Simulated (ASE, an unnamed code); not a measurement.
One thermal frame of CoSi2 (fluorite type), cell Co32Si64, with the crystal as the starting point [in the CHGNet run: it stayed crystalline; mean temperature 1226 K (target 1200 K); density 4.73 g/cm³, volume +5 % from the start crystal's], 1200 K, computed in the unnamed code (plane waves, PAW) at several levels on the same positions and k-sampling (one point, (1/4, 1/4, 1/4)); no spin polarisation or spin-orbit coupling.

Warnings of the PBEsol run: pseudo functional mismatch. Warnings of the LDA run: pseudo functional mismatch. 

The frame comes from MD with CHGNet (ASE). The base level is PBE (cutoff 420 eV), whose static pressure on this k-sampling is 1.6 GPa. On the run's last frame a denser k-mesh moved the forces by 0.035 eV/Å rms, the static pressure by -0.01 GPa and the free energy by 2 meV/atom, which is about how far such values are converged. CHGNet's forces on these frames are only 0.67 times the DFT ones, so the atoms are displaced more than DFT's own dynamics would at this temperature. That check is the base level's. Differences between levels on one k-sampling err less than the absolute values. Cutoffs of the other levels: 500 eV for r2SCAN, the files' default (420 eV for most) otherwise. Volume per atom 13.47 Å³.

| level | static pressure less the base's (GPa) | rms force change from the base (eV/Å) | cost |
|---|---|---|---|
| PBE | 0 | 0 | (base) |
| r2SCAN | -4.3 | 0.07 | roughly 5 core-minutes |
| PBEsol | -4.6 | 0.04 | about 80 core-seconds (a rough figure) |
| LDA | -8.2 | 0.12 | around 70 core-seconds (rough) |

The unnamed code is a program for electronic structure.
